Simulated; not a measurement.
## BaTiO3: response to strain

The reference is BaTiO3 (space group P4mm, No. 99).

```
BaTiO3
1.0
    3.98510     0.00000     0.00000
    0.00000     3.98510     0.00000
    0.00000     0.00000     4.20426
Ti Ba O
1 1 3
Direct
  0.50000   0.50000   0.45787
  0.00000   0.00000   0.94066
  0.50000   0.50000   0.88874
  0.50000   0.00000   0.40937
  0.00000   0.50000   0.40937
```

Cartesian axes are those of the cell as printed.

Strains are applied to the cell and any free atomic positions relax; under biaxial strain the out-of-plane vector relaxes too.

Computed with PBE, scalar-relativistic without spin-orbit coupling, earlier PAW set.

Candidates:
(a) isotropic strain −2.90 %
(b) isotropic strain −3.56 %
(c) strain tensor (xx, yy, zz, yz, xz, xy) = (−0.49, −1.67, −1.70, −1.49, −2.47, +1.41) %
(d) biaxial strain −1.40 %, plane normal [001], relaxed out of plane

Before the change:

- Band gap: 1.85 eV

Order them by band gap, lowest first.

(d) biaxial strain −1.40 %, plane normal [001], relaxed out of plane (1.88 eV), (a) isotropic strain −2.90 % (1.96 eV), (b) isotropic strain −3.56 % (1.99 eV), (c) strain tensor (xx, yy, zz, yz, xz, xy) = (−0.49, −1.67, −1.70, −1.49, −2.47, +1.41) % (2.15 eV)

Stability against distortions was not tested. The final runs are not spin-polarised.
